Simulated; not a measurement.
# A computed series for Eu: element substitutions

Take Eu in the bcc (W type) structure (space group Im-3m, No. 229; a = 4.2360 Å; ferromagnetic) as the base.

Each row replaces one element on all its sites; cell and atoms are relaxed.

Level of theory: PBEsol, spin-orbit coupling left out.

```json
[
 {"variant": "base", "shortest interatomic distance": "366.9 pm", "density": "6.64 g/cm³"},
 {"variant": "Eu → Be", "shortest interatomic distance": "215.9 pm", "density": "1.93 g/cm³"},
 {"variant": "Eu → Y", "shortest interatomic distance": "344.1 pm", "density": "4.71 g/cm³"},
 {"variant": "Eu → Zn", "shortest interatomic distance": "264.8 pm", "density": "[?]"},
 {"variant": "Eu → Ba", "shortest interatomic distance": "422.8 pm", "density": "[?]"}
]
```

Complete the table, working out each density from the shortest distance in the bcc cell and the atomic mass.


- Eu → Zn, density: 7.60 g/cm³
- Eu → Ba, density: 3.92 g/cm³

Other magnetic orders, which the real material may have, were not ruled out. The state of the 4f shell was not checked for lower solutions. Whether these cells are dynamically stable was not tested. For Y, bcc is the high-temperature phase; at room temperature and ambient pressure Y is hcp. For Be and Zn in this form, whether it has been made was not checked. Spin-polarised in the final run: base; the other runs are not. This is not the structure that Be has at room temperature and ambient pressure. This is not the structure that Zn has at room temperature and ambient pressure.
